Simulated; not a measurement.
The starting structures come from a database of crystals and need not be the phases stable at ambient conditions.

Evanescent states of BiIrS (P2_13, not sure to be the ambient phase, 12 atoms a cell, 20.0 Å³ an atom, -5 GPa at this level) along the normal of (110)

Method: PBEsol (plane waves, PAW).

The gap is the functional's own, uncorrected, and κ follows it; spin-orbit coupling is left out. Mid-gap values are interpolated between the computed energies.

Energies count from the valence-band top; κ is the least over a 6×4 mesh across the current.

```json
[
 {"E (eV)": "0.03", "κ (1/Å)": "0.038", "where": "off Γ"},
 {"E (eV)": "0.07", "κ (1/Å)": "0.072", "where": "off Γ"},
 {"E (eV)": "0.12", "κ (1/Å)": "0.092", "where": "off Γ"},
 {"E (eV)": "0.17", "κ (1/Å)": "(withheld)", "where": "off Γ"},
 {"E (eV)": "0.23", "κ (1/Å)": "(withheld)", "where": "off Γ"},
 {"E (eV)": "0.28", "κ (1/Å)": "(withheld)", "where": "off Γ"},
 {"E (eV)": "0.33", "κ (1/Å)": "(withheld)", "where": "off Γ"},
 {"E (eV)": "0.38", "κ (1/Å)": "(withheld)", "where": "off Γ"},
 {"E (eV)": "0.42", "κ (1/Å)": "(withheld)", "where": "off Γ"},
 {"E (eV)": "0.47", "κ (1/Å)": "(withheld)", "where": "off Γ"},
 {"E (eV)": "0.53", "κ (1/Å)": "0.101", "where": "off Γ"},
 {"E (eV)": "0.57", "κ (1/Å)": "0.081", "where": "off Γ"},
 {"E (eV)": "0.62", "κ (1/Å)": "0.051", "where": "off Γ"}
]
```

Q: Fill in the missing entries.

A: 
- 0.17, κ (1/Å): 0.108
- 0.23, κ (1/Å): 0.120
- 0.28, κ (1/Å): 0.130
- 0.33, κ (1/Å): 0.125
- 0.38, κ (1/Å): 0.119
- 0.42, κ (1/Å): 0.114
- 0.47, κ (1/Å): 0.110
